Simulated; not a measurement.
# BiOF under a change: uniaxial strain ε_zz = +0.80 %

Start from BiOF (space group P4/nmm, No. 129; a = 3.970 Å, c = 5.744 Å). Axes: x, y, z lie along a, b, c of the conventional cell.

It is then changed as follows: the cell is stretched by 0.80 % along z with no lateral relaxation, atoms relaxed at fixed cell.

Calculations: DFT with PBEsol, PAW potentials and a 420 eV plane-wave cutoff, without spin-orbit coupling. k-mesh 8×8×6 (Γ-centred); smearing 0.05 eV (Fermi–Dirac).

The space group is still P4/nmm (No. 129) and the shortest interatomic distance rises by 0.004 Å (2.342 Å → 2.346 Å). The energy rises by 0.6 meV/atom and the pressure (mean of the normal stresses, compression positive) goes from zero to -0.93 GPa. The band gap grows by 0.04 eV (2.55 eV → 2.59 eV) and the gap character stays indirect, Z–R (90 % along) → Z. The width of the top valence band hardly moves (0.77 eV against 0.76 eV) and the electron mass remains 1.1 mₑ along k, 0.35 mₑ across (at Z). The stress (xx, yy, zz, yz, xz, xy; compression positive) comes out as (-0.62, -0.62, -1.55, 0.00, 0.00, 0.00) GPa.

Spin-orbit coupling, missing from the scalar runs, can matter with Bi. Effective masses come from finite differences of ±0.01 Å⁻¹. Along k means along the line from Γ to the band edge. No phonon test of stability was made. The base started in Pmn2_1 and relaxed to P4/nmm at this level.
